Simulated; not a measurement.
```
CELL_PARAMETERS angstrom
      4.06417     0.00000     0.00000
      0.00000     5.74176     0.00000
      0.00000     0.00000    12.22915
ATOMIC_POSITIONS crystal
  Ge 0.00000 0.99720 0.00000
  Ge 0.50000 0.24460 0.00000
  Ga 0.50000 0.49280 0.16475
  As 0.00000 0.74690 0.16765
  Ga 0.00000 0.00571 0.33329
  As 0.50000 0.25518 0.33437
  Ga 0.50000 0.50351 0.50000
  As 0.00000 0.75350 0.50000
  Ga 0.00000 0.00571 0.66671
  As 0.50000 0.25518 0.66563
  Ga 0.50000 0.49280 0.83525
  As 0.00000 0.74690 0.83235
```

All values below come from PBE (plane waves to 420 eV, PAW). No spin–orbit coupling; PBE gaps are too small against experiment. Its k-point mesh 8×6×3, Fermi–Dirac width 0.01 eV.

This cell holds two materials in layers. Name them, and give its gap.

A (110) superlattice of 1 layers of Ge and 5 of GaAs (both in the zinc blende type), in-plane lattice that of GaAs; the cell holds Ge2Ga5As5; the substrate's cell, relaxed on its own mesh, departs from cubic by 0.1 %.
The strain of bulk Ge held on this lattice, in plane and along the normal is -0.24 and -0.34 %, then +0.22 % and the PBE gap of the superlattice over the mesh and listed points off it is under 0.05 eV.
